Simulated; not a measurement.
Defect: Ir vacancy in NbIr3 (Pm-3m), neutral cell. All values below come from PBE, PAW (plane waves to 420 eV).

Cell of 32 host sites held at the relaxed PBE lattice; a 2×2×2 k-point mesh shifted by half a step; Fermi-Dirac width 0.10 eV, spin-restricted; finite-size errors left in. Energies are static. Spin-orbit coupling is left out. Forms of the defect that were not tried may lie lower.

Barriers: single points on a 4×4×4 k-point mesh shifted by half a step at the bands' geometries (they differ from the bands' own by up to 0.16 eV, and are uncertain by about as much).

A. one Nb neighbour of the other sublattice jumps into the vacancy and becomes an antisite; the atom moves 2.32 Å along (0.42, 0.42, 0.00) of the unit cell; from a vacant Ir site with 12 nearest neighbours to a vacant Nb site with 12 nearest neighbours, Nb on the Ir site 2.77 Å away; the moving atom starts with neighbours 4 Ir at 2.74, 2 Ir at 2.77, 4 Ir at 2.80, Ir at 2.84 Å and ends with 4 Ir at 2.64, 4 Ir at 2.96; 2 Nb at 2.90, Nb at 3.19 Å; saddle order not checked, on a symmetry element.
B. one Ir atom jumps into the vacancy from a nearby Ir site; the atom moves 2.77 Å along (-0.50, 0.00, 0.50) of the unit cell; the moving atom starts with neighbours 4 Ir at 2.77, 3 Ir at 2.78; 2 Nb at 2.74, 2 Nb at 2.77 Å and ends with 4 Ir at 2.77, 3 Ir at 2.78; 2 Nb at 2.74, 2 Nb at 2.77 Å; saddle order not checked, on a symmetry element.

A band can be held on a symmetry element, so unchecked saddle points there may be too high.

Question: Put the candidates in order of forward barrier, lowest first, for PBE, PAW.

Answer: A (2.15 eV), B (2.81 eV)
